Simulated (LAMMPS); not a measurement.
LAMMPS 22 Jul 2025, classical MD, Tersoff (Ge.tersoff): Ge, 2744 atoms.

```json
{
 "task": "MD, nve",
 "potential": "Tersoff, Ge.tersoff",
 "copies_of_the_repeat_unit": "7×7×7",
 "shape (slab and sphere leave vacuum in the box)": "bulk",
 "neighbor_skin": "2 Å",
 "neigh_modify": "every 1 delay 0 check yes",
 "newton": "on (default)",
 "atom_modify sort (bins of 2 Å where set)": "1000 (default)",
 "comm_style": "brick (default)",
 "box": "39.6 × 39.6 × 39.6 Å",
 "start": "generated diamond lattice, warmed in an untimed run"
}
```

All runs start from one configuration, warmed at this fixed volume for 1000 steps under a thermostat at 900 K. The run at the shortest step has a mean temperature of 899 K and a mean pressure of -2.5 GPa.

Each run covers about 2.0 ps at constant energy (mean temperature 899 K at the shortest step); σ is the standard deviation over the printed steps. Each setting ran once; only counts and results are compared.

Steps tried: 0.5 fs, 1 fs, 2 fs, 2.5 fs, 4 fs, 5 fs, 8 fs, 10 fs, 16 fs, 20 fs, 32 fs.

**Question.** Choose the longest time step that keeps σ(total energy)/σ(kinetic energy) under 1 %.

**Answer.** 2.5 fs. The run fails or blows up at 16 fs, 20 fs, 32 fs.

```json
[
 {"time step": "0.5 fs", "σ(E total)/σ(E kinetic)": "0.00029", "last minus first total energy (meV/atom)": "+0.0013", "mean temperature (K)": "899"},
 {"time step": "1 fs", "σ(E total)/σ(E kinetic)": "0.00072", "last minus first total energy (meV/atom)": "+0.0014", "mean temperature (K)": "899"},
 {"time step": "2 fs", "σ(E total)/σ(E kinetic)": "0.0039", "last minus first total energy (meV/atom)": "+0.0079", "mean temperature (K)": "898"},
 {"time step": "2.5 fs", "σ(E total)/σ(E kinetic)": "0.0066", "last minus first total energy (meV/atom)": "+0.018", "mean temperature (K)": "898"},
 {"time step": "4 fs", "σ(E total)/σ(E kinetic)": "0.015", "last minus first total energy (meV/atom)": "+0.0016", "mean temperature (K)": "896"},
 {"time step": "5 fs", "σ(E total)/σ(E kinetic)": "0.023", "last minus first total energy (meV/atom)": "+0.024", "mean temperature (K)": "894"},
 {"time step": "8 fs", "σ(E total)/σ(E kinetic)": "0.094", "last minus first total energy (meV/atom)": "+0.46", "mean temperature (K)": "886"},
 {"time step": "10 fs", "σ(E total)/σ(E kinetic)": "0.68", "last minus first total energy (meV/atom)": "+3.9", "mean temperature (K)": "884"},
 {"time step": "16 fs", "σ(E total)/σ(E kinetic)": "stops: Lost atoms", "last minus first total energy (meV/atom)": "—", "mean temperature (K)": "—"},
 {"time step": "20 fs", "σ(E total)/σ(E kinetic)": "stops: Lost atoms", "last minus first total energy (meV/atom)": "—", "mean temperature (K)": "—"},
 {"time step": "32 fs", "σ(E total)/σ(E kinetic)": "stops: Lost atoms", "last minus first total energy (meV/atom)": "—", "mean temperature (K)": "—"}
]
```

The bar is a choice.
